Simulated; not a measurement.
**A constructed model of the (110) surface of bcc W, a pseudomorphic layer of Ti in the host's stacking (bottom of the slab: a bare face, its two planes held)**

These are PBE (plane waves to 420 eV, PAW) values and carry that method's errors.

Set-up: 7 atoms, 14.2 Å thick at the start with caps and adatoms; mesh 14x14x1; 0.1 eV smearing; dipole correction on; 2 atoms held, the rest relaxed; symmetry of the start imposed; no spin, no spin-orbit, no U. It is one candidate, not shown to be the stable structure of the face. The Ti layer was started too far out and moved inward by 0.76 Å, so the energy released by relaxation mostly reflects that starting guess and is no property of the surface.

```
Property                                             Value
-----------------------------  ---------------------------
work function of the top face                      4.45 eV
energy released by relaxation                      0.86 eV
cost                           very roughly 9 core-minutes
```
